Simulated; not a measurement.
**SiO2 (P4₃2₁2, No. 96)**

Method: PBE-D3(BJ) (PAW).

Settings: plane-wave cutoff 520 eV, scalar-relativistic PAW data made under PBE.

Cell: relaxed at this level.

```
Quantity              Value
------------------  -------
lattice constant a  4.942 Å
c axis length       6.814 Å
```

Computing time: very roughly 2.2 core-minutes.
